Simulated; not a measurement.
CoSi: response to strain

Start from CoSi (space group P2_13, No. 198; non-magnetic).

```
CELL_PARAMETERS angstrom
      4.43073     0.00000     0.00000
      0.00000     4.43073     0.00000
      0.00000     0.00000     4.43073
ATOMIC_POSITIONS crystal
  Co 0.14501 0.14501 0.14501
  Co 0.64501 0.35499 0.85499
  Co 0.85499 0.64501 0.35499
  Co 0.35499 0.85499 0.64501
  Si 0.84319 0.84319 0.84319
  Si 0.34319 0.65681 0.15681
  Si 0.15681 0.34319 0.65681
  Si 0.65681 0.15681 0.34319
```

Cartesian axes are those of the cell as printed.

Strains are applied to the cell and any free atomic positions relax; under biaxial strain the out-of-plane vector relaxes too; under stress the whole cell relaxes.

Method: PBE/PAW, without spin-orbit coupling.

Candidates:
(a) uniaxial strain ε_xx = +5.17 %
(b) uniaxial stress, 5 GPa compression along x
(c) biaxial strain −2.13 %, plane normal [110], relaxed out of plane
(d) isotropic strain +0.56 %
(e) strain tensor (xx, yy, zz, yz, xz, xy) = (−2.10, −1.03, +0.93, −0.76, −0.19, +0.26) %

Notes on the quantities. energy relative to the base: free energy F.

Q: Order them by energy relative to the base, highest first.

A: (a) uniaxial strain ε_xx = +5.17 % (+27 meV/atom), (c) biaxial strain −2.13 %, plane normal [110], relaxed out of plane (+13 meV/atom), (e) strain tensor (xx, yy, zz, yz, xz, xy) = (−2.10, −1.03, +0.93, −0.76, −0.19, +0.26) % (+8.7 meV/atom), (b) uniaxial stress, 5 GPa compression along x (+2.7 meV/atom), (d) isotropic strain +0.56 % (+2.1 meV/atom)

Beyond what the load breaks, stability against distortions was not tested. Starting moments died away, wholly or in part, for the base; another magnetic solution may exist. The final runs are not spin-polarised.
